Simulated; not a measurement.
The reference is MgO in the rock salt structure (space group Fm-3m, No. 225; a = 4.2537 Å). Axes: x, y, z lie along the cube axes.

Method: PBE (plane waves to 420 eV, PAW, no spin-orbit coupling).

Base values:

Electron mass: 0.34 mₑ (at Γ)

Perturbation: biaxial strain +3.75 %, plane normal [110], relaxed out of plane (Cartesian); in-plane vectors clamped, the third vector and the atoms free.

Q: What does the calculation give for the electron mass, out-of-plane strain and in-plane stress after the change?

A: The electron mass goes from 0.34 mₑ (at Γ) to 0.33 mₑ out of plane, 0.31 mₑ in plane (at Γ); the out-of-plane strain is -1.25 %; the mean in-plane stress (compression positive) is -11.8 GPa.

A biaxial case was relaxed in a doubled cell and then solved in the primitive one. The levels and masses belong to the bands next to the band gap. Effective masses come from finite differences of ±0.01 Å⁻¹. Whether these cells are dynamically stable was not tested.

The program is an electronic-structure code.
